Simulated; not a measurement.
Here is the system:

End structure of one H on a Pt slab with (111) faces (9 atoms a cell, 9 planes), at the in-plane lattice given, started with H 1.8 Å from Pt-Pt-Pt:

```
CELL_PARAMETERS angstrom
      2.77186     0.00000     0.00000
      1.38593     2.40050     0.00000
      0.00000     0.00000    36.50000
ATOMIC_POSITIONS crystal
  Pt 0.33333 0.33333 0.21918
  Pt 0.66667 0.66667 0.28118
  Pt 0.00000 0.00000 0.34319
  Pt 0.33324 0.33377 0.40675
  Pt 0.66678 0.66805 0.47054
  Pt 0.00061 0.00174 0.53435
  Pt 0.33393 0.33372 0.59802
  Pt 0.66628 0.66377 0.66215
  Pt 0.99916 0.99572 0.72835
  H  0.33278 0.33004 0.75385
```

Model: 10-atom slab, 12x12x1 mesh, Fermi-Dirac 0.1 eV, dipole correction, 3 atoms held, the rest relaxed; no symmetry held; no spin, no spin-orbit, no U, no dispersion correction.

Changes are taken from the clean slab, whose atoms lie up to 0.50 Å from their places here. Most of that is no effect of H: the clean slab was not fully relaxed along the normal, and its planes spread further in this run. The changes therefore hold some effect of this spreading besides that of H.

### Question
Estimate the change of the work function that PBE returns for this input.

### Answer
-0.63 eV

### Question
What work function of the top face does PBE give?

### Answer
5.08 eV
